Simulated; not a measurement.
BAs (R3m), the program with r2SCAN with spin-orbit coupling, rigid bands: Condition of this run: uniaxial stress along [111] of 9.6 GPa (compression positive) (the target of the relaxation). band gap 1.09 eV, N_c = 4.32e19 cm⁻³ and N_v = 4.12e18 cm⁻³ at 300 K, conductivity masses of 0.313 mₑ (electrons) and 0.266 mₑ (holes). Take k_BT = 0.02585 eV.

Q: A film of it is 5 nm thick. Estimate the confinement energies in an infinite well.

A: ħ²π²/(2m t²) = 0.376 eV·nm²/(m/mₑ × t²) gives 48.1 meV for electrons and 56.5 meV for holes, so the gap would widen to about 1.19 eV. Finite barriers and nonparabolic bands lower this, and with several valleys or bands the heaviest mass along the normal sets the lowest level, not this average.

Q: Find the intrinsic carrier density and the intrinsic Fermi level.

A: n_i = √(N_c N_v) exp(−E_g/2k_BT) = 1.33e19 × exp(−21.08) = 9.3e9 cm⁻³. The level lies (k_BT/2) ln(N_v/N_c) = -30 meV from mid-gap (positive towards the conduction band). Each 0.1 eV added to the gap lowers n_i by a factor of 6.9.

Q: What thermal injection velocity √(2k_BT/πm) limits a ballistic channel?

A: 9.62e6 cm/s for electrons and 1.04e7 cm/s for holes, a ratio of √(m_h/m_e) = 0.922, for dilute carriers.

Rigid, parabolic bands with the computed gap; masses take one relaxation time for all states. Geometry: cell and atoms relaxed with PBEsol.
